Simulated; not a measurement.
Start from WS2 in the 2H-MoS2 type structure (space group P6_3/mmc, No. 194; a = 3.154 Å, c = 12.141 Å; layered, stacked along the Cartesian z axis). Axes: x lies along a and z along c of the hexagonal cell.

(Cell as relaxed with PBE-D3(BJ).)

Levels (PAW, earlier PAW set): PBE-D3(BJ) (420 eV, no SOC); PBEsol-D3(BJ) (420 eV, scalar-relativistic without spin-orbit coupling).

Each level relaxes its own structure.

```json
[
 {"base": "volume per atom", "PBE-D3(BJ)": "17.44 Å³", "PBEsol-D3(BJ)": "16.49 Å³"},
 {"base": "lattice parameter a", "PBE-D3(BJ)": "3.154 Å", "PBEsol-D3(BJ)": "3.115 Å"},
 {"base": "band gap", "PBE-D3(BJ)": "0.88 eV", "PBEsol-D3(BJ)": "0.66 eV"}
]
```

Perturbation: tensor shear ε_xz = +0.73 % (engineering shear γ = 0.0146), atoms relaxed at fixed cell.

```tsv
quantity	PBE-D3(BJ)	PBEsol-D3(BJ)
smallest direct gap	1.83 eV	___
shortest interatomic distance	2.407 Å	___
valence-band top at Γ (three highest levels, from the VBM)	0.00, -1.30, -1.42 eV	___
```

**Question.** Given the PBE-D3(BJ) results, estimate those of PBEsol-D3(BJ).

**Answer.** 
- smallest direct gap, PBEsol-D3(BJ): 1.92 eV
- shortest interatomic distance, PBEsol-D3(BJ): 2.387 Å
- valence-band top at Γ (three highest levels, from the VBM), PBEsol-D3(BJ): 0.00, -1.26, -1.60 eV

PBE-D3(BJ)'s smallest direct gap lies 0.09 eV below PBEsol-D3(BJ)'s; PBE-D3(BJ)'s shortest interatomic distance lies 0.0192 Å above PBEsol-D3(BJ)'s (0.8 %). Neither level is exact; PBEsol-D3(BJ) is the comparison here, not a measurement.

With W present, leaving out spin-orbit coupling can change the band edges. The cells carry an imposed strain or load. No phonon test of stability was made.
